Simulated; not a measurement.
Consider a (110) superlattice of 7 layers of MgS and 7 of LaN (both in the rock salt type), in-plane lattice that of MgS; the cell holds Mg7S7La7N7.

The numbers are results of PBE (plane waves to 420 eV, PAW), not measurements. Scalar-relativistic, without spin–orbit coupling; PBE gaps are too small against experiment. Its k-point mesh 8×6×1, Fermi–Dirac width 0.01 eV.

Predict its period and gap.


```
Quantity                                                                               Result
----------------------------------------------------------------------  ---------------------
period                                                                                26.32 Å
in-plane lattice vector                                                               3.698 Å
strain of bulk LaN held on this lattice, in plane and along the normal  -1.50 %, then +1.15 %
PBE gap of the superlattice over the mesh and listed points off it                    0.08 eV
```
